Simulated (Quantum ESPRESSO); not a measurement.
```xyz
16
Lattice="2.4915 0.0000 0.0000 -1.2457 2.1577 0.0000 0.0000 0.0000 37.1935" Properties=species:S:1:pos:R:3 pbc="T T T"
B      1.2457     0.7192     7.0000
B      0.0000     1.4385    10.3134
N      0.0000     1.4385     7.0000
N      1.2457     0.7192    10.3134
B      1.2457     0.7192    13.6267
B      0.0000     1.4385    16.9401
N      0.0000     1.4385    13.6267
N      1.2457     0.7192    16.9401
B      1.2457     0.7192    20.2534
B      0.0000     1.4385    23.5668
N      0.0000     1.4385    20.2534
N      1.2457     0.7192    23.5668
B      1.2457     0.7192    26.8801
B      0.0000     1.4385    30.1935
N      0.0000     1.4385    26.8801
N      1.2457     0.7192    30.1935
```

Computed with PBE, GBRV 1.5 ultrasoft (PBE) pseudopotentials (plane waves; Quantum ESPRESSO).

The set-up and first iterations of a Quantum ESPRESSO log for a (001) slab of BN (cut from a parent of space group no. 194; 16 atoms in the cell):

```
     G-vector sticks info
     --------------------
     sticks:   dense  smooth     PW     G-vecs:    dense   smooth      PW
     Sum         313     253     85                64637    46339    8427

     bravais-lattice index     =            4
     lattice parameter (alat)  =       4.7082  a.u.
     unit-cell volume          =    1349.3019 (a.u.)^3
     number of atoms/cell      =           16
     number of atomic types    =            2
     number of electrons       =        64.00
     number of Kohn-Sham states=           38
     kinetic-energy cutoff     =      40.0000  Ry
     charge density cutoff     =     200.0000  Ry
     scf convergence threshold =      1.0E-11
     mixing beta               =       0.5000
     number of iterations used =            8  plain     mixing
     energy convergence thresh.=      1.0E-04
     force convergence thresh. =      7.8E-04
     Exchange-correlation= SLA  PW   PBE  PBE
   [... lines left out ...]
        10        B      tau(  10) = (  -0.0000000   0.5773503   9.4589589  )
        11        N      tau(  11) = (  -0.0000000   0.5773503   8.1290734  )
        12        N      tau(  12) = (   0.5000000   0.2886751   9.4589589  )
        13        B      tau(  13) = (   0.5000000   0.2886751  10.7888145  )
        14        B      tau(  14) = (  -0.0000000   0.5773503  12.1187000  )
        15        N      tau(  15) = (  -0.0000000   0.5773503  10.7888145  )
        16        N      tau(  16) = (   0.5000000   0.2886751  12.1187000  )

     number of k points=     5  Fermi-Dirac smearing, width (Ry)=  0.0007
                       cart. coord. in units 2pi/alat
        k(    1) = (   0.0000000   0.0000000   0.0000000), wk =   0.0800000
        k(    2) = (   0.0000000   0.2309401   0.0000000), wk =   0.4800000
        k(    3) = (   0.0000000   0.4618802   0.0000000), wk =   0.4800000
        k(    4) = (   0.2000000   0.3464102   0.0000000), wk =   0.4800000
        k(    5) = (   0.2000000   0.5773503   0.0000000), wk =   0.4800000

     Dense  grid:    64637 G-vectors     FFT dimensions: (  24,  24, 320)

     Smooth grid:    46339 G-vectors     FFT dimensions: (  20,  20, 288)

     Initial potential from superposition of free atoms

     starting charge      63.9977, renormalised to      64.0000

     negative rho (up, down):  3.683E-05 0.000E+00
     Self-consistent Calculation

     iteration #  1     ecut=    40.00 Ry     beta= 0.50

     negative rho (up, down):  5.002E-05 0.000E+00

     total energy              =    -213.04535353 Ry
     estimated scf accuracy    <       3.18392071 Ry

     iteration #  2     ecut=    40.00 Ry     beta= 0.50

     negative rho (up, down):  1.315E-04 0.000E+00

     total energy              =    -213.74446953 Ry
     estimated scf accuracy    <       0.25096971 Ry

     iteration #  3     ecut=    40.00 Ry     beta= 0.50

     negative rho (up, down):  2.387E-04 0.000E+00

     total energy              =    -213.74464272 Ry
     estimated scf accuracy    <       0.04575491 Ry
```

Question: How does the run end?

Answer: The relaxation ended unconverged: it used up its limit of 50 ionic steps, with forces still above the threshold. The layers had moved apart, as PBE without a dispersion correction hardly binds them. It gives no final result for the task that was set. Warnings to mind: WARNING: bfgs curvature condition failed, Theta= 0.857; c_bands:  1 eigenvalues not converged. The log goes on:

```
   [... 11 blocks of this kind left out ...]

     iteration # 15     ecut=    40.00 Ry     beta= 0.50

     negative rho (up, down):  3.001E-04 0.000E+00

     total energy              =    -213.75449957 Ry
     estimated scf accuracy    <          2.3E-11 Ry

     iteration # 16     ecut=    40.00 Ry     beta= 0.50

     negative rho (up, down):  3.001E-04 0.000E+00
     End of self-consistent calculation

     the Fermi energy is     3.2958 ev

!    total energy              =    -213.75449957 Ry
     estimated scf accuracy    <          4.1E-12 Ry
     smearing contrib. (-TS)   =       0.00000000 Ry
     internal energy E=F+TS    =    -213.75449957 Ry

     convergence has been achieved in  16 iterations

     negative rho (up, down):  3.001E-04 0.000E+00

     Forces acting on atoms (cartesian axes, Ry/au):

     atom    1 type  1   force =     0.00000000    0.00000000   -0.00131825
     atom    2 type  1   force =    -0.00000000    0.00000000    0.00005591
     atom    3 type  2   force =     0.00000000    0.00000000   -0.00268136
     atom    4 type  2   force =     0.00000000   -0.00000000   -0.00000549
     atom    5 type  1   force =    -0.00000000    0.00000000   -0.00006346
     atom    6 type  1   force =     0.00000000    0.00000000    0.00006304
   [... lines left out ...]
     Total force =     0.004228     Total SCF correction =     0.000000
     the Fermi energy is     3.2406 ev
!    total energy              =    -213.76252505 Ry
     Total force =     0.011056     Total SCF correction =     0.000001
   [... lines left out ...]
N                0.6666666667        0.3333333333        0.6371907223
B                0.6666666667        0.3333333333        0.7370566197
B                0.3333333333        0.6666666667        0.8397576306
N                0.3333333333        0.6666666667        0.7370222237
N                0.6666666667        0.3333333333        0.8394961593

     NEW-OLD atomic charge density approx. for the potential

     negative rho (up, down):  1.672E-04 0.000E+00

   JOB DONE.
```

The starting cell has typed, rounded lattice constants, without a prior relaxation at this level. The slab is cut from that crystal, and its faces start unrelaxed. Its lattice was rescaled by up to half a per cent.

The run was DFT, PBE, plane waves, GBRV 1.5 ultrasoft (PBE) pseudopotentials. Main settings of its input:

```
setting                                                       value
-------------  ----------------------------------------------------
ecutwfc                                                       40 Ry
ecutrho                                                      200 Ry
occupations                                                smearing
smearing                                                         fd
degauss                                              0.000734986 Ry
potentials     {B: b_pbe_v1.4.uspp.F.UPF, N: n_pbe_v1.2.uspp.F.UPF}
K_POINTS                                      automatic 5 5 1 0 0 0
forc_conv_thr                                       0.00078 Ry/bohr
conv_thr                                                   1e-11 Ry
mixing_beta                                                     0.5
```
